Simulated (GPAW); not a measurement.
Input and output of a relaxation of cell and atoms for LuN (Fm-3m, 2 atoms in the cell) (GPAW).

Method: LDA (Perdew-Wang 92), GPAW PAW datasets LDA (gpaw-data 1.0.1) (plane waves; GPAW).

```
CELL_PARAMETERS angstrom
      0.00000     2.39079     2.39079
      2.39079     0.00000     2.39079
      2.39079     2.39079     0.00000
ATOMIC_POSITIONS crystal
  Lu 0.00000 0.00000 0.00000
  N  0.50000 0.50000 0.50000
```

Reference input (self-consistent single point, DFT LDA (Perdew-Wang 92), plane waves, GPAW PAW datasets LDA (gpaw-data 1.0.1)): mode = pw; ecut = 950 eV; xc = LDA; kpts = 8 8 8; mesh shift (steps) = 0 0 0; occupations.name = fermi-dirac; occupations.width = 0.05 eV; nbands = -8; convergence.forces = 0.001 eV/Å; convergence.bands = -6; symmetry.symmorphic = false; symmetry.tolerance = 0.0005. This run's input differs from it in these lines:

```diff
@@ -1,2 +1,4 @@
 from ase import Atoms
+from ase.filters import FrechetCellFilter
+from ase.optimize import BFGS
 from ase.units import GPa
@@ -16,4 +18,4 @@
             occupations=FermiDirac(0.05),
-            nbands=-8,
-            convergence={'forces': 0.001, 'bands': -6},
+            nbands=-10,
+            convergence={'forces': 0.001, 'density': 1e-05},
             symmetry={'symmorphic': False, 'tolerance': 0.0005},
@@ -23,2 +25,10 @@
 atoms.calc = calc
+
+target = FrechetCellFilter(atoms)
+
+opt = BFGS(target, logfile='-')
+converged = opt.run(fmax=0.05, steps=40)
+print('Relaxation converged:', converged)
+print('Cell:', atoms.cell.cellpar().round(4))
+print(atoms.get_scaled_positions().round(5))
```

Output (repeated stretches shortened):

```
     iter     time        total  log10-change:
                         energy   eigst   dens  force
iter:   1 --:--:--   -19.935214
iter:   2 --:--:--   -19.240804   -2.28  -1.15
iter:   3 --:--:--   -17.828661   -1.62  -1.21
iter:   4 --:--:--   -17.960323   -2.70  -1.59
iter:   5 --:--:--   -17.780333   -2.38  -1.56
iter:   6 --:--:--   -17.787248   -3.50  -2.45
iter:   7 --:--:--   -17.779602c  -3.98  -2.19
iter:   8 --:--:--   -17.773825c  -3.96  -2.37
iter:   9 --:--:--   -17.773831c  -5.61  -3.03
iter:  10 --:--:--   -17.773864c  -4.74  -3.07
iter:  11 --:--:--   -17.773785c  -5.51  -3.30
iter:  12 --:--:--   -17.773771c  -5.80  -4.01
iter:  13 --:--:--   -17.773771c  -6.88  -4.25
iter:  14 --:--:--   -17.773770c  -7.04  -4.29
iter:  15 --:--:--   -17.773771c  -8.13c -4.32
iter:  16 --:--:--   -17.773771c  -7.46c -4.36
iter:  17 --:--:--   -17.773771c  -8.25c -4.42
iter:  18 --:--:--   -17.773770c  -7.28  -4.51
iter:  19 --:--:--   -17.773770c  -8.66c -4.69
iter:  20 --:--:--   -17.773770c  -9.91c -4.73
iter:  21 --:--:--   -17.773770c  -7.58c -4.78
iter:  22 --:--:--   -17.773770c  -8.97c -5.40c
iter:  23 --:--:--   -17.773770c  -9.89c -5.57c -24.09c
Converged after 23 iterations.

Dipole moment: (-0.000000, -0.000000, -0.000000) |e|*Ang

Energy contributions relative to reference atoms: (reference = -397518.033518)

Kinetic:         +2.835649
Potential:       -3.849210
External:        +0.000000
XC:             -16.745040
Entropy (-ST):   -0.000621
Local:           -0.014859
SIC:             +0.000000
--------------------------
Free energy:    -17.774081
Extrapolated:   -17.773770

Showing only first 2 kpts
 Kpt  Band  Eigenvalues  Occupancy
  0    13     10.01482    0.33966
  0    14     10.01482    0.33966
  0    15     13.07620    0.00000
  0    16     13.07620    0.00000

  1    13      9.65110    1.99325
  1    14      9.65110    1.99325
  1    15     12.38959    0.00000
  1    16     14.00915    0.00000

Fermi level: 9.93548

No gap
   [... lines left out ...]
Occupation numbers: Fermi-Dirac:
Atomic positions and initial magnetic moments
Free energy:    -17.819053
Fermi level: 10.21524
No gap
Occupation numbers: Fermi-Dirac:
Atomic positions and initial magnetic moments
Free energy:    -17.859384
Fermi level: 10.91343
No gap
   [... lines left out ...]
     0.000000     0.000247     0.000000
    -0.000000     0.000000     0.000247

Forces in eV/Ang:
  0 Lu    0.00000    0.00000    0.00000
  1 N     0.00000    0.00000    0.00000

BFGS:    3 --:--:--      -17.859893        0.003129
Relaxation converged: True
Cell: [ 3.2962  3.2962  3.2962 60.     60.     60.    ]
[[0.  0.  0. ]
 [0.5 0.5 0.5]]
Energy (eV): -17.859574
Stress (GPa, Voigt): [ 0.0396  0.0396  0.0396  0.     -0.      0.    ]
```

The run converged. GPAW prints stress with tension positive. 

Summary of the result:
| Quantity | Result |
|---|---|
| Free energy E − TS (from the program's reference atoms) | -17.8599 eV |
| Fermi level (on the code's own zero) | 10.85 eV |
| Final cell | a = b = c = 3.2962 Å, α = β = γ = 60.00° |
| Final volume per atom | 12.66 Å³ |
| Relaxation steps | 3 |

At such cutoffs GPAW's stress carries a finite-basis (Pulay) error, which enters relaxed cells too; its log prints stress with tension positive.

The starting cell comes from a database of computed structures (which also holds hypothetical and non-ambient phases and stackings), without a prior relaxation at this level. Its lattice was rescaled by a random factor within 2.5 % of one. The relaxation keeps the symmetry of its start, so its end need not be a minimum. The run gives no clean gap (levels at the Fermi energy touch, overlap or are partly filled at this smearing), which alone does not show that the compound is a metal.

Cost on one core of a shared machine: roughly 3 min.
